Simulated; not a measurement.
Starting geometry of a relaxation of a model of amorphous In₂₄O₃₈Hf, as a machine-learned potential (CHGNet) left it. It is a model cell: composition and starting density were chosen by hand, and all elements were melted together.

```
HfIn24O38
1.0
    9.61548     0.00000     0.00000
    0.00000     9.61548     0.00000
    0.00000     0.00000     9.61548
In O Hf
24 38 1
Direct
  0.34238   0.90925   0.41755
  0.85434   0.24378   0.03320
  0.66894   0.55637   0.88858
  0.05271   0.10269   0.44617
  0.55962   0.11571   0.21027
  0.61845   0.59100   0.53821
  0.33774   0.70044   0.70631
  0.72929   0.93313   0.50002
  0.83734   0.34562   0.37233
  0.00167   0.74325   0.57740
  0.40214   0.23582   0.90804
  0.49320   0.44415   0.25141
  0.30855   0.63680   0.05421
  0.98230   0.59065   0.11047
  0.53765   0.94623   0.79294
  0.06930   0.43863   0.80425
  0.11434   0.08467   0.78107
  0.85748   0.84238   0.88425
  0.95987   0.93723   0.19721
  0.62593   0.76252   0.16475
  0.17539   0.26868   0.17895
  0.18386   0.50894   0.42671
  0.28641   0.94452   0.06387
  0.36294   0.23799   0.55358
  0.02712   0.88056   0.75335
  0.40261   0.27450   0.13513
  0.95541   0.89995   0.41959
  0.50162   0.84267   0.57618
  0.33815   0.87024   0.84874
  0.41418   0.44387   0.46882
  0.89784   0.02985   0.00523
  0.52345   0.56953   0.06134
  0.23584   0.57601   0.85741
  0.52035   0.57570   0.72990
  0.25812   0.49783   0.21645
  0.18268   0.00825   0.26189
  0.70727   0.33083   0.88845
  0.52135   0.18365   0.71827
  0.45780   0.09949   0.40349
  0.83862   0.15455   0.50491
  0.13080   0.76596   0.08812
  0.05626   0.53252   0.60580
  0.63017   0.60154   0.32327
  0.49863   0.05206   0.00249
  0.69327   0.95117   0.27793
  0.94802   0.24081   0.77702
  0.78212   0.73677   0.58688
  0.73714   0.01004   0.72096
  0.24811   0.28578   0.75190
  0.68929   0.29952   0.20904
  0.22974   0.73115   0.50709
  0.17782   0.28327   0.40878
  0.21900   0.04701   0.58129
  0.96203   0.19038   0.23883
  0.40798   0.81597   0.20194
  0.03367   0.38522   0.03003
  0.64778   0.79094   0.92224
  0.89099   0.59790   0.88843
  0.84650   0.76091   0.12411
  0.20267   0.13070   0.98260
  0.72892   0.39372   0.56394
  0.97182   0.51232   0.31804
  0.74640   0.22937   0.69662
```

These are PBE, scalar-relativistic without spin-orbit coupling (plane waves to 420 eV, PAW) values and carry that method's errors. Sampling: the zone centre alone; Fermi-Dirac width 0.02 eV; no spin polarisation. The cell may change its shape at fixed volume.

Bonds are counted up to In-In 3.12 Å, In-O 2.86 Å, In-Hf 3.23 Å, O-O 1.58 Å, O-Hf 2.65 Å, Hf-Hf 3.34 Å. Two cations that share two anions don't count as bonded, nor two that share one unless they lie closer than In-In 3.04 Å, In-Hf 3.15 Å, Hf-Hf 3.25 Å.

Q: What does the relaxation do?

A: The energy falls by 9 meV/atom in 12 steps, and the largest force component goes from 0.26 to 0.028 eV/Å. The calculation finished and met its thresholds. Stress components of up to 1.6 GPa stay. Mean coordination at one set of cut-offs (metal atoms count anions alone where O, N, F or Cl are present): In 5.71 to 5.67, O 3.76 to 3.74, Hf 6.00 to 6.00.

Q: How do the atoms move (Å, apart from the cell's own change and a common shift)?

A: 
```csv
atom,dx,dy,dz
O29,0.10,-0.27,0.29
In19,0.22,-0.18,-0.04
O28,-0.17,0.04,0.17
In2,0.16,-0.09,-0.14
O31,0.20,-0.08,-0.07
In16,0.15,-0.10,-0.08
In17,-0.14,-0.11,0.08
In13,0.03,0.18,-0.08
In21,0.00,0.18,-0.07
In23,0.11,0.07,0.10
O42,-0.12,-0.08,-0.05
O54,0.03,0.08,-0.12
O50,-0.10,0.09,0.07
O58,-0.11,0.06,0.05
O56,0.04,0.06,-0.11
O53,-0.08,0.05,0.08
In6,0.09,-0.09,0.00
O26,-0.05,0.07,-0.09
O48,-0.07,0.02,-0.09
O40,0.10,0.06,-0.01
O55,0.01,0.02,0.11
O35,0.01,0.08,-0.08
O34,0.02,-0.11,0.00
In8,0.11,0.01,-0.01
O45,-0.08,0.04,0.05
O60,0.05,-0.07,-0.06
O25,-0.06,-0.08,-0.02
In1,-0.04,0.01,0.09
In9,0.03,-0.02,-0.09
O49,0.04,0.08,-0.05
O61,-0.03,-0.04,-0.08
In20,-0.01,0.08,0.06
In18,-0.02,-0.07,0.06
In5,0.01,0.08,0.04
O46,-0.01,-0.07,0.05
In14,-0.02,0.03,-0.08
O32,-0.04,0.08,0.00
In15,-0.02,-0.02,0.08
O36,0.02,-0.03,0.07
O51,-0.06,-0.05,0.02
O41,-0.05,0.02,0.06
In7,0.07,-0.04,-0.01
O62,0.01,-0.02,-0.07
O39,-0.06,0.01,0.03
In4,0.01,0.01,-0.06
O59,-0.02,0.01,0.06
In10,-0.01,-0.06,0.02
O44,0.03,0.04,0.04
O57,-0.02,0.04,0.05
O30,-0.05,-0.01,-0.04
In24,-0.05,0.00,-0.03
O52,-0.03,0.03,-0.04
In3,-0.03,-0.01,0.05
Hf63,-0.05,0.00,-0.02
In12,-0.02,0.04,-0.03
O47,-0.03,-0.02,0.04
In11,0.01,0.02,-0.04
In22,0.00,0.01,-0.04
O37,0.02,-0.03,0.02
O27,0.00,0.03,0.02
O38,-0.02,-0.01,-0.01
O43,0.01,0.01,0.00
O33,-0.01,0.00,-0.01
```
